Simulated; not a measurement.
## By hand: reaction energy

This concerns the reaction energy. Reaction: SnC8 (P6/mmm) + 8 C (graphite) → SnC16 (Cm). A negative value means that the right-hand side lies lower.

SnC16 (Cm), 17 atoms in the cell; this is a structure built by hand that this text hasn't matched to a measured one. Conventional cell: a = 8.544 Å, b = 4.934 Å, c = 9.278 Å, α = γ = 90.00°, β = 98.79°.

SnC8 (P6/mmm), 9 atoms in the cell; this is a structure built by hand that this text hasn't matched to a measured one. Conventional cell: a = b = 4.927 Å, c = 6.101 Å, α = β = 90.00°, γ = 120.00°. Symmetry leaves no force on its tin atom, so this may be a saddle rather than a minimum.

Method: PAW, neutral cells at 0 K with nuclei at rest, on structures from PBE+D3(BJ). The program runs with its default PAW set. Other levels take these structures. The lattices are those relaxed with PBE+D3(BJ), so at other levels the solids can be strained, which adds to the spread. Larger cells are relaxed on a coarser mesh till forces fall under 0.03 eV/Å, which some starts already meet. The r2SCAN runs included a D4 dispersion term, which is taken off here, and PBEsol was run without one, so neither level counts dispersion between the carbon layers. Spin-orbit coupling is left out, and no starting magnetic moments were set.

Total energies of the cells in eV, at zero smearing width. They compare only within one column; the weights balance every element.

```json
[
 {"cell": "SnC16 (Cm)", "atoms": "17", "weight": "+1", "r2SCAN": "-10062.45970", "PBEsol": "-9894.19788"},
 {"cell": "SnC8 (P6/mmm)", "atoms": "9", "weight": "−1", "r2SCAN": "-8049.13528", "PBEsol": "-7920.65466"},
 {"cell": "C (graphite)", "atoms": "4", "weight": "−2", "r2SCAN": "-1006.66207", "PBEsol": "-986.75221"}
]
```

r2SCAN: (-10062.45970) − (-8049.13528) − 2 × (-1006.66207) = 0.000 eV.

PBEsol: (-9894.19788) − (-7920.65466) − 2 × (-986.75221) = -0.039 eV.

What follows from the r2SCAN value: Per mole of the reaction as written, 0.000 eV × 96.485 = 0.0 kJ. So small a difference lies within the noise of k-meshes and relaxation, so r2SCAN doesn't tell here which side lies lower.
